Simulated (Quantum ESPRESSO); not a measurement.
Checking a run of Quantum ESPRESSO on CsSnI3 (the yellow, non-perovskite phase, Pnma, 20 atoms in the cell). The aim is a self-consistent single point with DFT, PBE, plane waves, GBRV 1.5 ultrasoft (PBE) pseudopotentials.

Input as run:

```fortran
&CONTROL
   calculation = 'scf'
   prefix = 'CsSnI3'
   outdir = './work'
   pseudo_dir = './'
   tprnfor = .true.
   tstress = .true.
/
&SYSTEM
   ibrav = 0
   nat = 20
   ntyp = 3
   ecutwfc = 20
   ecutrho = 100
   occupations = 'smearing'
   smearing = 'fd'
   degauss = 0.00147
/
&ELECTRONS
   conv_thr = 1.0d-10
/
ATOMIC_SPECIES
Cs   132.9055  cs_pbe_v1.uspp.F.UPF
Sn   118.7100  sn_pbe_v1.4.uspp.F.UPF
I    126.9045  i_pbe_v1.uspp.F.UPF
ATOMIC_POSITIONS {crystal}
Cs    0.584150000    0.250000000    0.169900000
Cs    0.415850000    0.750000000    0.830100000
Cs    0.915850000    0.750000000    0.669900000
Cs    0.084150000    0.250000000    0.330100000
Sn    0.841360000    0.250000000    0.938100000
Sn    0.158640000    0.750000000    0.061900000
Sn    0.658640000    0.750000000    0.438100000
Sn    0.341360000    0.250000000    0.561900000
I     0.526850000    0.750000000    0.615600000
I     0.473150000    0.250000000    0.384400000
I     0.973150000    0.250000000    0.115600000
I     0.026850000    0.750000000    0.884400000
I     0.794010000    0.750000000    0.291360000
I     0.205990000    0.250000000    0.708640000
I     0.705990000    0.250000000    0.791360000
I     0.294010000    0.750000000    0.208640000
I     0.666110000    0.750000000    0.998630000
I     0.333890000    0.250000000    0.001370000
I     0.833890000    0.250000000    0.498630000
I     0.166110000    0.750000000    0.501370000
K_POINTS {automatic}
2 3 1  0 0 0
CELL_PARAMETERS {angstrom}
  10.597670000     0.000000000     0.000000000
   0.000000000     4.782770000     0.000000000
   0.000000000     0.000000000    17.964600000
```

Output (repeated stretches shortened):

```
     Message from routine setup:
     using ibrav=0 with symmetry is DISCOURAGED, use correct ibrav instead
     G-vector sticks info
     --------------------
     sticks:   dense  smooth     PW     G-vecs:    dense   smooth      PW
   [... lines left out ...]
        15        I      tau(  15) = (   0.7059900   0.1128260   1.3414709  )
        16        I      tau(  16) = (   0.2940100   0.3384779   0.3536753  )
        17        I      tau(  17) = (   0.6661100   0.3384779   1.6928238  )
        18        I      tau(  18) = (   0.3338900   0.1128260   0.0023224  )
        19        I      tau(  19) = (   0.8338900   0.1128260   0.8452507  )
        20        I      tau(  20) = (   0.1661100   0.3384779   0.8498954  )

     number of k points=     4  Fermi-Dirac smearing, width (Ry)=  0.0015
                       cart. coord. in units 2pi/alat
        k(    1) = (   0.0000000   0.0000000   0.0000000), wk =   0.3333333
        k(    2) = (   0.0000000   0.7386006   0.0000000), wk =   0.6666667
        k(    3) = (  -0.5000000   0.0000000   0.0000000), wk =   0.3333333
        k(    4) = (  -0.5000000   0.7386006   0.0000000), wk =   0.6666667

     Dense  grid:   103759 G-vectors     FFT dimensions: (  64,  30, 120)

     Smooth grid:    74217 G-vectors     FFT dimensions: (  60,  30, 100)

     Initial potential from superposition of free atoms

     starting charge     171.8410, renormalised to     176.0000
     Self-consistent Calculation

     iteration #  1     ecut=    20.00 Ry     beta= 0.70

     Threshold (ethr) on eigenvalues was too large:
     Diagonalizing with lowered threshold

     total energy              =   -1677.15060543 Ry
     estimated scf accuracy    <       1.37928211 Ry

     iteration #  2     ecut=    20.00 Ry     beta= 0.70

     total energy              =   -1677.35228327 Ry
     estimated scf accuracy    <       1.56363821 Ry

     iteration #  3     ecut=    20.00 Ry     beta= 0.70

     total energy              =   -1677.69898797 Ry
     estimated scf accuracy    <       0.12581697 Ry

   [... 7 blocks of this kind left out ...]

     iteration # 11     ecut=    20.00 Ry     beta= 0.70

     total energy              =   -1677.72740806 Ry
     estimated scf accuracy    <          5.1E-10 Ry

     iteration # 12     ecut=    20.00 Ry     beta= 0.70
     End of self-consistent calculation

     the Fermi energy is     4.0988 ev

!    total energy              =   -1677.72740806 Ry
     estimated scf accuracy    <          3.8E-11 Ry
     smearing contrib. (-TS)   =      -0.00000000 Ry
     internal energy E=F+TS    =   -1677.72740806 Ry

     convergence has been achieved in  12 iterations

     Forces acting on atoms (cartesian axes, Ry/au):

     atom    1 type  1   force =    -0.00019784    0.00000000    0.00005787
     atom    2 type  1   force =     0.00019784    0.00000000   -0.00005787
     atom    3 type  1   force =     0.00019784   -0.00000000    0.00005787
     atom    4 type  1   force =    -0.00019784    0.00000000   -0.00005787
   [... lines left out ...]

     Total force =     0.010202     Total SCF correction =     0.000021

          total   stress  (Ry/bohr**3)                   (kbar)     P=        0.73
   0.00001183   0.00000000   0.00000000            1.74        0.00        0.00
   0.00000000  -0.00000441   0.00000000            0.00       -0.65        0.00
   0.00000000   0.00000000   0.00000757            0.00        0.00        1.11

   JOB DONE.
```

**Question.** Is this run sound? If not, what is wrong?

**Answer.** The run is not sound. The plane-wave cutoff is too low, through an energy in the wrong unit: `ecutwfc = 20` was meant in Ha (40 Ry) but is read as 20 Ry, and `ecutrho` is halved with it. A bare number is read in the key's own unit, and eV, Ry (13.6 eV) and Ha (27.2 eV) lie far apart, so the setting ends up far from the one that was meant. To fix it, convert the value to the unit that the key expects. The run converged in 12 iterations without an error; against the sound input the free energy rises by 490 meV/atom, the pressure goes from 0.43 to 0.07 GPa, the largest force goes from 0.078 to 0.093 eV/Å and the gap on the mesh hardly changes (2.090 to 2.098 eV).

The sound input it was made from differs as follows (other fixes are possible):
```diff
-   ecutwfc = 20
-   ecutrho = 100
+   ecutwfc = 40
+   ecutrho = 200
```

With that input, the run converged in 12 iterations: free energy E − TS -22836.4528 eV; top of the valence band (on the code's own zero) 3.42 eV; gap on the k-point mesh 2.09 eV; pressure 0.43 GPa; largest force (vector length) 0.078 eV/Å (DFT, PBE, plane waves, GBRV 1.5 ultrasoft (PBE) pseudopotentials).

On the sound input: the starting cell comes from a database of computed structures (which also holds hypothetical and non-ambient phases and stackings), without a prior relaxation at this level. Spin-orbit coupling is off.
